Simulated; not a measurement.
For AlB2-type NbB2, rVV10 (PAW) gives:

```
Quantity                         Result
------------------------------  -------
equilibrium lattice constant a  3.111 Å
c axis length                   3.355 Å
```

Problem. What does r²SCAN (plane waves, PAW) give for the same quantities?

Solution. 
- lattice constant a: 3.103 Å (decreases by 0.3 %)
- lattice parameter c: 3.321 Å (decreases by 1.0 %)

Changes are worked out from the printed values.

Unless a cell is named, each level is at its own relaxed cell (rVV10 9.37, r²SCAN 9.23 Å³/atom).

The program's density-functional and Hartree–Fock values are scalar-relativistic unless marked +SOC, with PAW data made under PBE.

The program is a quantum-chemistry and plane-wave code.
